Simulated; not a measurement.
Results of r²SCAN+rVV10 (PAW) for antifluorite K2O.

Settings: plane-wave cutoff 560 eV, 10×10×10 k mesh, Fermi–Dirac smearing 0.01 eV, scalar-relativistic PAW data made under PBE.

Properties against volume:

| V (Å³/atom) | P (GPa) | direct gap at Γ (eV) | smallest gap on the k mesh (eV) |
|---|---|---|---|
| 19.791 | 2.44 | 3.090 | 2.440 |
| 20.212 | 1.53 | 2.978 | 2.364 |
| 20.634 | 0.73 | 2.871 | 2.292 |
| 21.055 | 0.00 | 2.769 | 2.222 |
| 21.476 | -0.65 | 2.672 | 2.155 |
| 21.897 | -1.23 | 2.580 | 2.091 |
| 22.318 | -1.75 | 2.491 | 2.029 |

The fundamental gap (2.22 eV at the equilibrium volume, with added k points) lies elsewhere than Γ–Γ.
